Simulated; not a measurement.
```xyz
16
Lattice="8.6331 -0.0003 -0.0001 -0.0002 7.4683 0.0021 -0.0001 0.0020 7.0227" Properties=species:S:1:pos:R:3 pbc="T T T"
Mg    -0.0169     2.5114    -0.0030
Cd     4.3379     2.5008    -0.0087
Cd     2.1388     6.2016     0.0064
Mg     6.4902     6.2085     0.0064
Cd     2.1443     1.2459     3.5062
Cd     6.4924     1.2234     3.5134
Mg     4.3303     5.0039     3.5107
Mg    -0.0186     4.9806     3.5155
Se    -0.0054     2.5526     2.5934
Se     4.3250     2.5454     2.6741
Se     2.1495     6.1626     2.6923
Se     6.4794     6.1650     2.6100
Se     2.1078     1.2796     6.1885
Se     6.5332     1.2017     6.1978
Se     4.3668     5.0276     6.1096
Se    -0.0586     4.9483     6.1186
```

The mixing enthalpy is taken against the end members in the wurtzite type (which need not be the stable form of MgSe), relaxed in the same cell and mesh.

Method: PBE (plane waves to 420 eV, PAW). Scalar-relativistic, without spin–orbit coupling; PBE gaps are too small against experiment. Its k-point mesh 3×4×4, Fermi–Dirac width 0.01 eV.

### Question
Give the composition and order of this alloy cell, and its volume, bond lengths, mixing enthalpy and gap.

### Answer
A 16-atom cell of (Cd,Mg)Se started in the wurtzite structure, site fractions Cd 0.500, Mg 0.500, short-range order -0.17 among the nearest mixed sites of the first mixed sublattice (0 is random, a negative value favours unlike neighbours), space group P1 at the end.
The volume per atom is 28.30 Å³ and the Mg–Se bonds (within 1.22 times the sum of covalent radii) is 2.599 Å on average, from 2.594 to 2.604 (16). The Cd–Se bonds (within 1.22 times the sum of covalent radii) comes out as 2.680 Å on average, from 2.671 to 2.689 (16) and the mixing enthalpy per site of the mixed sublattice is 6 meV. The departure of the mean lattice parameter from Vegard's line is under 0.15 %, inside the noise of the relaxations. The PBE gap over the mesh and listed points off it comes out as 1.47 eV.
